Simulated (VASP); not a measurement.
## GaN: transverse stress against strain

GaN (zinc blende, F-43m, 11.120 Å³/atom and stress up to 0.18 GPa in the relaxed cell, cube axes along x, y and z) under a strain ε along a cube axis (axis z), the other axes held. LDA in VASP (plane waves, PAW), 600 eV, 12×12×12 Γ-centred mesh, Gaussian smearing 0.05 eV; ions are relaxed, or left where forces stay under 0.02 eV/Å, within the symmetry of each cell. Stress is positive for a compressed cell.

Here s stands for strain and y for stress xx.

| strain (%) | stress xx (GPa) |
|---|---|
| -1.50 | 2.31 |
| -1.00 | 1.45 |
| -0.50 | 0.62 |
| 0.00 | -0.18 |
| 0.50 | -0.96 |
| 1.00 | -1.70 |
| 1.50 | -2.42 |
| 3.00 | ? |

Taking a straight line for y over the 7 complete rows: Means: s 0, y -0.126. About the means, the sum of products is -11.035 and the sum of squares of s is 7.0000; the slope is their ratio. Least squares gives y = -0.126 - 1.5764·s. Residuals (row less fit): 0.071, 0.000, -0.042, -0.054, -0.046, 0.002, 0.071; standard error 0.058 (degrees of freedom: 5). The slope gives the elastic constant C12 = 158 ± 2 GPa (± standard error of the fit, which holds the terms cut off).

Q: What does the fit predict for y at s = 3.00, and how far is the calculated value from it?

A: y = -0.126 - 1.5764 × 3.0 = -4.855 GPa. The calculation gives -4.43 GPa, 0.425 GPa above the prediction (6.3 % of the range of y in the table). The row lies outside the fitted rows, so this is an extrapolation. From the scatter of the fitted rows alone, a prediction at this place has a standard error of 0.091 GPa, so the miss is 4.7 times that.

A polynomial of degree 2 through the 12 other runs of the series gives -4.41 there, so most of the miss is curvature that the fit leaves out. GaN is here a metastable form; wurtzite is the usual one. Rows are the converged runs of the series near zero and its far end, less any whose ions stayed unrelaxed beside relaxed ones; series whose fitted rows scatter by over a few per cent of the range, as at a crossing or softening among them, aren't shown in this form. Most that stay on the fit to the last digits aren't either.
